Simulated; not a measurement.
Start of a relaxation of (CdSe)4/(CdTe)6 wurtzite (10-10) superlattice on CdTe (CdTe held in this type, which need not be the stable form):

```xyz
40
Lattice="4.6752 0.0000 0.0000 0.0000 7.6654 0.0000 0.0000 0.0000 38.8052" Properties=species:S:1:pos:R:3 pbc="T T T"
Cd     0.0000     0.0000     0.0000
Se     0.0000     2.8822     0.0000
Cd     2.3376     3.8327     1.2098
Se     2.3376     6.7149     1.2098
Cd     2.3376     0.0000     3.6293
Se     2.3376     2.8822     3.6293
Cd     0.0000     3.8327     4.8391
Se     0.0000     6.7149     4.8391
Cd     0.0000     0.0000     7.2586
Se     0.0000     2.8822     7.2586
Cd     2.3376     3.8327     8.4684
Se     2.3376     6.7149     8.4684
Cd     2.3376     0.0000    10.8879
Se     2.3376     2.8822    10.8879
Cd     0.0000     3.8327    12.0977
Se     0.0000     6.7149    12.0977
Cd     0.0000     0.0000    14.6568
Te     0.0000     2.8822    14.6568
Cd     2.3376     3.8327    16.0061
Te     2.3376     6.7149    16.0061
Cd     2.3376     0.0000    18.7048
Te     2.3376     2.8822    18.7048
Cd     0.0000     3.8327    20.0541
Te     0.0000     6.7149    20.0541
Cd     0.0000     0.0000    22.7528
Te     0.0000     2.8822    22.7528
Cd     2.3376     3.8327    24.1021
Te     2.3376     6.7149    24.1021
Cd     2.3376     0.0000    26.8008
Te     2.3376     2.8822    26.8008
Cd     0.0000     3.8327    28.1501
Te     0.0000     6.7149    28.1501
Cd     0.0000     0.0000    30.8487
Te     0.0000     2.8822    30.8487
Cd     2.3376     3.8327    32.1981
Te     2.3376     6.7149    32.1981
Cd     2.3376     0.0000    34.8967
Te     2.3376     2.8822    34.8967
Cd     0.0000     3.8327    36.2461
Te     0.0000     6.7149    36.2461
```

Computed with PBE (plane waves to 420 eV, PAW). Scalar-relativistic, without spin–orbit coupling. Its k-point mesh 5×3×1, Fermi–Dirac width 0.01 eV.

Held fixed: cell quantities a, b, angles; free forces relaxed under 0.02 eV/Å.

Q: What does it relax into, and how much energy is released?

A: The energy falls by 0.326 eV, and the end has space group Pmc2_1, which the start had and the run cannot lower.

```xyz
40
Lattice="4.6752 0.0000 0.0000 0.0000 7.6654 0.0000 0.0000 0.0000 38.4966" Properties=species:S:1:pos:R:3 pbc="T T T"
Cd     0.0000     0.1152     0.1100
Se     0.0000     2.8926     0.1557
Cd     2.3376     3.9198     1.2385
Se     2.3376     6.7247     1.1462
Cd     2.3376     0.0713     3.6401
Se     2.3376     2.8846     3.7326
Cd     0.0000     3.9034     4.8073
Se     0.0000     6.7115     4.7007
Cd     0.0000     0.0707     7.1942
Se     0.0000     2.8788     7.3008
Cd     2.3376     3.9040     8.3614
Se     2.3376     6.7173     8.2689
Cd     2.3376     0.0871    10.7630
Se     2.3376     2.8920    10.8553
Cd     0.0000     3.9479    11.8915
Se     0.0000     6.7253    11.8458
Cd     0.0000    -0.0650    14.3959
Te     0.0000     2.8252    14.5257
Cd     2.3376     3.8014    15.8515
Te     2.3376     6.6714    15.7766
Cd     2.3376    -0.0227    18.4770
Te     2.3376     2.8458    18.5440
Cd     0.0000     3.8180    19.8777
Te     0.0000     6.6868    19.8350
Cd     0.0000    -0.0115    22.5329
Te     0.0000     2.8585    22.5733
Cd     2.3376     3.8241    23.9169
Te     2.3376     6.6938    23.8842
Cd     2.3376    -0.0086    26.5812
Te     2.3376     2.8611    26.6139
Cd     0.0000     3.8212    27.9652
Te     0.0000     6.6912    27.9248
Cd     0.0000    -0.0147    30.6204
Te     0.0000     2.8541    30.6631
Cd     2.3376     3.8101    32.0211
Te     2.3376     6.6785    31.9541
Cd     2.3376    -0.0313    34.6467
Te     2.3376     2.8387    34.7215
Cd     0.0000     3.7677    36.1022
Te     0.0000     6.6579    35.9724
```
